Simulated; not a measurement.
Consider AlN in the zinc blende structure (space group F-43m, No. 216).

```
AlN
1.0
    0.00000     2.18488     2.18488
    2.18488     0.00000     2.18488
    2.18488     2.18488     0.00000
Al N
1 1
Cartesian
  0.00000   0.00000   0.00000
  1.09244   1.09244   1.09244
```

Calculations: r2SCAN (plane waves to 500 eV, PAW, no spin-orbit coupling).

Base values:

```
Quantity              Result
-------------------  -------
Smallest direct gap  4.84 eV
Indirect gap         3.94 eV
```

Perturbation: the cell is scaled by 0.9750 in all directions; the atoms relax in the strained cell.

Task: Predict the new smallest direct gap, mean deformation potential ΔEg/Δln V of the indirect gap and energy relative to the base.

Result: The smallest direct gap rises by 0.723 eV, from 4.84 eV to 5.57 eV; the indirect gap rises only from 3.94 eV to 4.00 eV, so that its mean deformation potential ΔEg/Δln V amounts to -0.8 eV; the energy grows by 41 meV/atom.

Whether these cells are dynamically stable was not tested. This is not the structure that AlN has at room temperature and ambient pressure.

The program is an electronic-structure code.
